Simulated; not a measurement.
DFT, PBE, Gaussian basis def2-SVP: octamethylcyclotetrasiloxane (C[Si]1(C)O[Si](C)(C)O[Si](C)(C)O[Si](C)(C)O1), 40 atoms. The geometry is a generated start, not checked to be a minimum at this level.

Input:
```yaml
crystal:
  periodic: [false, false, false]
  atoms:
    - { symbol: C, position_ang: [-0.17626, -2.52107, 1.68807] }
    - { symbol: Si, position_ang: [-0.09272, -2.13011, -0.14565] }
    - { symbol: C, position_ang: [-0.13334, -3.76899, -1.07013] }
    - { symbol: O, position_ang: [-1.38363, -1.19345, -0.62594] }
    - { symbol: Si, position_ang: [-2.30529, 0.10391, -0.13707] }
    - { symbol: C, position_ang: [-3.33834, 0.72711, -1.5782] }
    - { symbol: C, position_ang: [-3.49073, -0.4193, 1.22434] }
... (30 lines of coordinates left out) ...
    - { symbol: H, position_ang: [4.14114, 1.22818, -0.98709] }
    - { symbol: H, position_ang: [2.94022, 0.77145, -2.20977] }
    - { symbol: H, position_ang: [4.12002, -0.42179, -1.63835] }
basis:
  gaussian: { orbitals: def2-SVP }
hamiltonian:
  xc: pbe
output:
  forces: true
```

The program reports correlated or occupied orbitals a spin: 80×80, virtual orbitals a spin: 280×280.

It runs on a single node (Arm Neoverse V2, 96 cores on 1 socket, no SMT, 1 L3 cache group).

Each time is the median wall time of two to five repeats, run one at a time on the otherwise empty machine; start-up is included. Processes are pinned to neighbouring cores unless said otherwise. The build: release build for Arm (Neoverse V2), one process with threads; another build can shift the numbers. Scratch files lie in a memory file system.

Measured:

| cores | layout | wall time |
|---|---|---|
| 1 | 1 thread | 45.1 s |
| 4 | 4 threads | 11.7 s |
| 8 | 8 threads | 6.33 s |
| 16 | 16 threads | 3.87 s |
| 64 | 64 threads | 1.97 s |

Take a serial part s and a parallel part w, T = s + w/p on p cores. What does the fit give for 32 threads and for 88 threads, and what is measured?

A fit of relative deviations gives s = 1.28 s and w = 42.0 core-seconds; it misses the rows shown by at most 4 %.

| cores | layout | fit | measured | measured against fit |
|---|---|---|---|---|
| 32 | 32 threads | 2.60 s | 2.50 s | -4 % |
| 88 | 88 threads | 1.76 s | 1.90 s | +8 % |

Efficiency, counted from 1 core, stays above one half up to 32 cores and is 36 % at 64. The time falls only a little beyond 64 cores, from 1.97 s to 1.90 s on 88.
